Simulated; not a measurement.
# (Ni,Pt)Ge: NiPtGe2

A 16-atom cell of (Ni,Pt)Ge started in the MnP type structure, site fractions Ni 0.500, Pt 0.500, short-range order -1.00 among the nearest mixed sites of the first mixed sublattice (0 is random, a negative value favours unlike neighbours), space group Pnnm at the end, an ordered arrangement that its symmetry holds. In relaxing it has left the MnP type for a structure close to the NiAs type, with straight chains of alternating Ni and Pt atoms; its orthorhombic axes stay at right angles.

All values below come from r2SCAN (plane waves to 500 eV, PAW). Scalar-relativistic, without spin–orbit coupling; the runs are not spin-polarised. Its k-point mesh 6×6×6, Fermi–Dirac width 0.05 eV.

```
Property                                                                                          Value
---------------------------------------------------------  --------------------------------------------
volume per atom                                                                                15.55 Å³
Ge–Pt bonds (within 1.22 times the sum of covalent radii)  2.536 Å on average, from 2.504 to 2.552 (24)
Ge–Ni bonds (within 1.22 times the sum of covalent radii)  2.497 Å on average, from 2.438 to 2.615 (24)
```

```
CELL_PARAMETERS angstrom
     -5.10610     3.78983     0.00000
      5.10610     3.78983     0.00000
      0.00000    -3.78983    -6.42729
ATOMIC_POSITIONS crystal
  Ge 0.69180 0.46344 0.40524
  Ge 0.19180 0.96344 0.40524
  Ge 0.78647 0.05828 0.59475
  Ge 0.28647 0.55828 0.59475
  Ge 0.71344 0.44180 0.90524
  Ge 0.21344 0.94180 0.90524
  Ge 0.80828 0.03647 0.09475
  Ge 0.30828 0.53647 0.09475
  Pt 0.49998 0.99995 0.24993
  Pt 0.99998 0.49995 0.24993
  Ni 0.00004 0.50004 0.75008
  Ni 0.50004 0.00004 0.75008
  Pt 0.74995 0.74998 0.74993
  Pt 0.24995 0.24998 0.74993
  Ni 0.75004 0.75004 0.25008
  Ni 0.25004 0.25004 0.25008
```
